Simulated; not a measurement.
Effect of strain tensor (xx, yy, zz, yz, xz, xy) = (+0.94, −1.08, −0.70, −0.30, −0.04, +0.50) % on B

Base system: B (space group Cmce, No. 64; a = 2.938 Å, b = 5.324 Å, c = 3.264 Å), a hypothetical dense metallic structure at zero pressure, not boron's stable form, which is built of B₁₂ icosahedra. Axes: x, y, z lie along a, b, c of the conventional cell.

Modification: the symmetric strain tensor [0.0094 0.00495 -0.0004; 0.00495 -0.0108 -0.00305; -0.0004 -0.00305 -0.0070], atoms relaxed at fixed cell.

The values are results of an electronic-structure code, PBE, PAW, cutoff 420 eV, without spin-orbit coupling, not measurements. Settings: 13×13×10 k-points, 0.05 eV Fermi–Dirac smearing.

```csv
quantity,base,changed,shift
volume per atom,6.38 Å³,6.33 Å³,-0.05 Å³
space group,Cmce (No. 64),P-1 (No. 2),–
shortest interatomic distance,1.762 Å,1.746 Å,-0.016 Å
energy relative to the base (free energy F),0 meV/atom,+3.3 meV/atom,+3.3 meV/atom
pressure,0.0 GPa,2.5 GPa,+2.5 GPa
band gap,zero,zero,–
largest internal atomic displacement,–,0.009 Å,–
"stress (xx, yy, zz, yz, xz, xy; compression positive) (rough)",–,"(-3.2, 7.2, 3.4, 1.6, 0.3, -2.1) GPa",–
```

For a metal this mesh is rough: anisotropic stresses are uncertain by several tenths of a GPa, and small strain energies follow. Relaxations keep the symmetry of their start, so a distortion to a lower symmetry or another phase is not found.
